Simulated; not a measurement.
Input and output of a dielectric-response calculation for a sheet of SnS₂ (3 atoms in the cell).

Method of the run: PBE, harder PAW files (source: dft) (plane waves).

```
CELL_PARAMETERS angstrom
      3.61142     0.00000     0.00000
     -1.80571     3.12758     0.00000
      0.00000     0.00000    16.93630
ATOMIC_POSITIONS crystal
  Sn 0.99604 0.99746 0.49713
  S  0.34123 0.68403 0.58537
  S  0.66273 0.31851 0.41750
```

Reference input (self-consistent single point, DFT, PBE, plane waves, harder PAW files (source: dft)): basis.ecutwfc = 640 eV; kpoints.mp_grid.grid = 6 6 1; hamiltonian.xc = pbe; hamiltonian.pseudopotentials = {kind: paw, source: dft}; scf.occupations.method = cold; scf.occupations.width = 0.2 eV. This run's input differs from it in these lines:

Input:
```diff
@@ -14,3 +14,3 @@
   mp_grid:
-    grid: [6, 6, 1]
+    grid: [5, 5, 1]
 hamiltonian:
@@ -22,8 +22,4 @@
   occupations:
-    method: cold
-    width: 0.2
-output:
-  forces: true
-  eigenvalues: true
-  stress: true
+    method: fixed
+dielectric: {}
```

Output (repeated stretches shortened):

```
SCF iter   1: F=—  HF=-11530.824323 eV  |F-HF|=—  |Δ(HF+E_count)|=         —  Δρ=2.60e-2  dr2=1.99e0  ethr=3.10e-3  ⟨swp⟩=6.2  Hψ=1312  notcnv=0  defer=23
all-band conjugate gradients solve this SCF's bands
preconditioner: auto → Resta (q_TF=auto, 2.046 Å⁻¹)
SCF iter   2: F=—  HF=-11530.268999 eV  |F-HF|=—  |Δ(HF+E_count)|=   5.55e-1  Δρ=1.08e-2  dr2=2.63e-1  ethr=3.10e-3  ⟨swp⟩=3.0  Hψ=549  notcnv=0  defer=22
   [... lines left out ...]
SCF iter   9: F=—  HF=-11530.231712 eV  |F-HF|=—  |Δ(HF+E_count)|=   1.65e-4  Δρ=2.00e-6  dr2=7.16e-9  ethr=7.94e-10  ⟨swp⟩=2.5  Hψ=471  notcnv=0  defer=20
SCF iter  10: F=—  HF=-11530.231712 eV  |F-HF|=—  |Δ(HF+E_count)|=   6.14e-9  Δρ=6.15e-7  dr2=5.93e-10  ethr=2.10e-11  ⟨swp⟩=2.3  Hψ=446  notcnv=0  defer=20
SCF iter  11: F=—  HF=-11530.231712 eV  |F-HF|=—  |Δ(HF+E_count)|=  2.55e-10  Δρ=1.89e-7  dr2=1.36e-10  ethr=1.00e-12  ⟨swp⟩=9.7  Hψ=1345  notcnv=0
SCF iter  12: F=-11530.231712 eV  HF=-11530.231712 eV  |F-HF|=1.46e-11  |Δ(HF+E_count)|=  5.82e-11  Δρ=3.49e-8  dr2=1.73e-12  ethr=1.00e-12  ⟨swp⟩=3.0  Hψ=607  notcnv=0
SCF 1 converged in 12 iterations: F = -11530.231712 eV  dr2 = 1.73e-12
DFPT response loops at Γ: preconditioner auto → none (the input reference at scf.mixing.eps_inf says where Resta's filter doesn't serve); β = 0.50 …
── the response to a field inside a basis, on 10×10×2 k-points: an SCF that follows is theirs, and a resumed run solves both again ──
Crystal: 3 atoms, lattice volume = 191.296 Å³
Bands: 18, of which v1, the nominal top of the filled ones, is band 17 counted from 1 (16 counted from 0)
k-points: 100 of 200 (time reversal used)
Initial density: handed on by an earlier stage of this run
Initial wavefunctions: pseudopotential atomic-orbital guess (no wavefunctions were taken with the density)
Eigensolver: Dense (100 Hₖ)
   [... lines left out ...]
Free energy (F): -11530.231712 eV
Fermi energy:    -1.697198 eV
   [... lines left out ...]
        -0.00096   -0.00663   -0.24757
    site 2:
        -2.36490   -0.00403   -0.00016
        -0.00610   -2.40570   -0.01919
         0.00373   -0.00543   -0.25308
  Z* charge neutrality: 5.561e-3 e pre-enforcement
  solved inside a basis spanned on kpoints, on 10×10×2 k-points, its susceptibility summed on 14×14×2: ε∞ is read to err by 1.1e-2, Z* by 3.9e-2 e (field_mesh …
```

The first self-consistent run converged in 12 iterations; with the second one, on the denser mesh of the response, there were 17.

Summary of the result:
| Item | Value |
|---|---|
| Free energy E − TS (on the zero of these files) | -11530.2317 eV |
| Top of the valence band (on the code's own zero) | -1.70 eV |
| Gap on the 5×5×1 mesh, not converged (the reference input's 6×6×1 mesh gives 1.59 eV) | 1.78 eV |
| ε∞, solved on 10×10×2 k-points and summed on 14×14×2 (xx, yy, zz) of the cell with its vacuum | 3.36, 3.36, 1.38 |
| Born charges from the same response (mean of the diagonal, e) | Sn 3.40, S -1.72, S -1.67 |

The starting cell was generated: these elements placed on a structure prototype, without a prior relaxation; it need not be a known phase or ordering of this composition. Its atoms were displaced at random.

Cost on one core of a shared machine: roughly 4 min.
